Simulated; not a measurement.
Given:

End structure of a constructed model of the (111) surface of fcc Ni, ferromagnetic, from a spin-polarised start, a pseudomorphic layer of Cr in the other hollow (bottom of the slab: a bare face, its two planes held):

```xyz
7
Lattice="2.4886 0.0000 0.0000 -1.2443 2.1552 0.0000 0.0000 0.0000 29.0000" Properties=species:S:1:pos:R:3 pbc="T T T"
Ni     0.0000     1.4368     8.2478
Ni     1.2443     0.7184    10.2797
Ni     0.0000     0.0000    12.3090
Ni     0.0000     1.4368    14.3410
Ni     1.2443     0.7184    16.3723
Ni     0.0000     0.0000    18.4457
Cr     1.2443     0.7184    20.4375
```

Model: 7-atom slab, 12.5 Å thick at the start, 17x17x1 mesh, Fermi-Dirac 0.1 eV, dipole correction, 2 atoms held, the rest relaxed; start symmetry kept, larger cells not searched; spin-polarised, Cr moment started against those of Ni, ending with about 3.2 μB a cell and almost no moment on Cr; orders that need a larger cell were not tried, no spin-orbit, no U. In PBE it is, or lies within 0.01 eV a 1x1 cell of, the lowest of the 2 structures of its composition computed so far; larger cells were not tried.

Problem. Estimate the work function of the top face that PBE returns for this input.

Solution. 5.45 eV
